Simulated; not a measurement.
The reference is MoN in the rock salt structure (space group Fm-3m, No. 225; a = 4.3370 Å; a model cell, its experimental status unchecked; relaxed with 0.1 eV smearing). Axes: x, y, z lie along the cube axes.

The values are results of plane-wave PAW DFT at the PBE level (unnamed code 420 eV), without spin-orbit coupling, not measurements.

A first run, uniaxial strain ε_yy = +1.41 %, gives secant values C11 ≈ 510 GPa and C12 ≈ 200 GPa from its stress. A second run applies biaxial strain −1.26 %, plane normal [001], relaxed out of plane.

**Question.** What does linear elasticity predict for −ε⊥/ε∥ in the second run, and what does the run give?

**Answer.** Linear elasticity: 2 C12/C11 = 0.78. The run gives 0.78; any difference comes from nonlinear terms at these strains and numerical noise.

No phonon test of stability was made. All final runs are without spin polarisation.
